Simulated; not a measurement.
Starting geometry of a relaxation of a model of amorphous alumina (Al$_{32}$O$_{48}$), as a machine-learned potential (CHGNet) left it. It is a model cell: composition and starting density were chosen by hand, and all elements were melted together.

```
Al2O3
1.0
    9.90220     0.00000     0.00000
    0.00000     9.90220     0.00000
    0.00000     0.00000     9.90220
Al O
32 48
Direct
  0.11645   0.23000   0.73860
  0.21946   0.78020   0.49543
  0.43308   0.94681   0.02285
  0.74751   0.20566   0.71584
  0.25698   0.61879   0.13762
  0.80011   0.79977   0.47019
  0.80802   0.92324   0.87444
  0.89068   0.30685   0.49835
  0.69585   0.24440   0.23917
  0.49427   0.74387   0.31900
  0.96505   0.12807   0.21087
  0.10997   0.01452   0.95902
  0.14673   0.34281   0.32767
  0.06977   0.51646   0.84727
  0.97921   0.68302   0.29701
  0.56665   0.76908   0.76918
  0.59617   0.69633   0.06262
  0.44682   0.53598   0.56132
  0.57278   0.98359   0.55385
  0.30937   0.97015   0.73639
  0.66697   0.46948   0.77154
  0.75411   0.90739   0.18236
  0.19815   0.90658   0.24995
  0.02091   0.81487   0.70955
  0.00438   0.03495   0.50502
  0.79409   0.49391   0.05576
  0.69965   0.53023   0.35072
  0.65830   0.19848   0.96384
  0.06034   0.44508   0.09860
  0.40191   0.12329   0.29593
  0.11326   0.53748   0.57503
  0.36099   0.21698   0.54078
  0.99331   0.90717   0.86093
  0.26876   0.22664   0.37917
  0.02901   0.63761   0.72154
  0.27987   0.95713   0.91403
  0.17903   0.54665   0.98675
  0.42689   0.65767   0.15521
  0.82328   0.62698   0.43280
  0.75925   0.35689   0.36808
  0.77093   0.83437   0.02329
  0.46902   0.90493   0.68583
  0.94131   0.15412   0.38796
  0.92163   0.88833   0.57447
  0.78761   0.08751   0.18694
  0.53986   0.07881   0.99622
  0.72906   0.83087   0.74507
  0.78541   0.10428   0.86553
  0.68229   0.57721   0.17802
  0.79700   0.37249   0.65103
  0.93707   0.55278   0.17880
  0.07723   0.67539   0.45174
  0.53574   0.58544   0.41016
  0.34185   0.99778   0.17975
  0.68692   0.56708   0.92481
  0.55553   0.59643   0.69696
  0.73186   0.31938   0.07915
  0.04605   0.40256   0.46539
  0.69613   0.10187   0.58762
  0.13285   0.40780   0.71908
  0.62360   0.30201   0.82066
  0.28486   0.61152   0.56912
  0.87236   0.84098   0.30175
  0.58711   0.84252   0.19469
  0.20308   0.47551   0.22851
  0.13724   0.74552   0.19363
  0.18921   0.86137   0.65900
  0.10145   0.17830   0.90250
  0.52658   0.22795   0.24512
  0.04486   0.28532   0.18528
  0.94351   0.44648   0.95136
  0.98235   0.17172   0.62972
  0.62766   0.84391   0.45740
  0.44587   0.07490   0.46671
  0.26765   0.13907   0.67608
  0.43811   0.36455   0.58088
  0.50058   0.79189   0.93617
  0.07355   0.00562   0.13697
  0.13614   0.95104   0.41436
  0.33918   0.81151   0.37008
```

Method: PBE, scalar-relativistic without spin-orbit coupling (plane waves to 420 eV, PAW). Sampling: the zone centre alone; Fermi-Dirac width 0.02 eV; no spin polarisation. The cell may change its volume and shape.

Bonds are counted up to Al-Al 2.66 Å, Al-O 2.36 Å, O-O 1.58 Å. Two cations that share two anions don't count as bonded, nor two that share one unless they lie closer than Al-Al 2.59 Å.

Problem. What does the relaxation do?

Solution. The energy falls by 12 meV/atom in 14 steps, and the largest force component goes from 0.29 to 0.014 eV/Å. The calculation finished and met its thresholds. The volume changes by -2.4 %, to 947.8 Å³ (the energy change holds a step of up to some meV/atom where a fresh plane-wave basis is taken at the new cell). Stress components of up to 0.0 GPa stay. Mean coordination at one set of cut-offs (metal atoms count anions alone where O, N, F or Cl are present): Al 4.31 to 4.31, O 2.88 to 2.88.

Problem. How do the atoms move (Å, apart from the cell's own change and a common shift)?

Solution. 
```csv
atom,dx,dy,dz
Al29,0.04,-0.45,-0.28
O68,0.15,0.36,0.33
O72,0.01,-0.18,0.43
Al8,-0.14,0.35,-0.18
Al4,0.41,-0.09,-0.03
O39,-0.16,-0.19,0.27
O65,0.04,-0.26,-0.20
Al11,-0.08,-0.10,0.25
Al12,0.09,0.21,0.15
O71,-0.11,-0.11,-0.22
O43,-0.02,0.10,0.25
Al17,-0.17,-0.18,-0.09
O70,-0.21,-0.11,0.09
Al15,0.14,-0.03,-0.21
O41,0.23,0.01,0.04
Al5,-0.04,-0.21,-0.09
O59,0.20,-0.12,-0.03
Al1,0.05,0.08,0.21
O45,-0.06,-0.09,0.21
O61,0.11,-0.07,-0.19
O33,0.13,0.17,0.08
O51,0.07,-0.17,-0.12
O63,-0.06,-0.21,0.05
O37,-0.08,-0.18,-0.09
Al28,-0.04,0.03,-0.20
Al9,-0.15,-0.04,-0.13
O75,0.06,0.10,0.14
O40,-0.11,0.02,-0.13
O53,-0.14,0.00,-0.11
O47,0.14,-0.06,0.08
Al25,-0.08,0.02,0.15
Al14,-0.14,0.07,-0.06
O38,-0.06,-0.09,-0.13
O36,0.05,0.16,0.03
Al7,0.11,0.01,0.12
Al32,-0.07,0.08,0.12
O64,-0.11,0.04,-0.11
Al24,0.07,0.14,0.03
O34,-0.08,0.04,0.12
O69,-0.14,0.05,0.03
O55,-0.11,-0.10,0.03
Al22,-0.03,-0.12,0.06
O42,0.11,0.09,0.01
Al21,-0.03,-0.05,-0.13
Al16,0.11,0.07,-0.01
O56,0.07,0.06,-0.09
O58,-0.05,0.10,-0.05
O49,0.01,0.12,0.02
Al6,0.02,-0.11,0.06
Al20,0.08,0.07,0.05
Al30,-0.03,0.06,0.10
O67,0.03,0.11,-0.02
Al3,0.08,0.04,0.06
Al27,-0.10,0.04,-0.04
O52,-0.03,0.00,-0.11
O35,0.01,0.11,0.00
O73,-0.01,-0.03,-0.10
O48,0.10,0.01,0.04
O79,-0.10,0.03,0.00
Al18,0.00,0.06,-0.08
Al2,-0.05,0.04,-0.08
O57,-0.09,-0.02,-0.03
Al31,-0.01,0.09,-0.01
O62,-0.03,0.06,-0.06
O76,0.04,0.07,0.05
O66,0.04,-0.07,-0.05
O74,0.02,0.07,0.06
Al13,-0.07,0.01,-0.05
O50,0.06,0.03,-0.05
O60,-0.02,0.03,-0.07
O46,0.05,0.03,-0.06
O78,0.01,-0.01,0.08
Al10,0.00,0.02,-0.07
Al19,0.05,0.04,-0.01
O77,0.01,-0.01,-0.05
O44,0.03,-0.03,0.03
Al26,0.01,-0.05,-0.02
O80,-0.02,0.03,-0.02
O54,-0.02,0.00,0.04
Al23,0.03,0.00,0.03
```
